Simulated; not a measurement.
Consider the following.

```xyz
2
Lattice="3.8297 0.0000 0.0000 1.9149 3.3166 0.0000 1.9149 -1.1055 3.2098" Properties=species:S:1:pos:R:3 pbc="T T T"
Mg     0.0000     0.0000     0.0000
Se     1.9149     1.1055     1.6049
```

No spin polarisation.

Calculations: DFT with PBE, PAW potentials and a 420 eV plane-wave cutoff, no spin-orbit coupling. Settings: 10×10×10 k-points, 0.05 eV Fermi–Dirac smearing.

Question: Predict the smallest direct gap.

Answer: 2.46 eV.

Question: Predict the valence-band top at Γ (three highest levels, from the VBM).

Answer: 0.00, 0.00, -0.26 eV.

The cells carry an imposed strain or load. Stability against distortions was not tested. The cell was made from MgSe in the rock salt structure (space group Fm-3m, No. 225) by this change: biaxial strain −1.67 %, plane normal [111], relaxed out of plane.
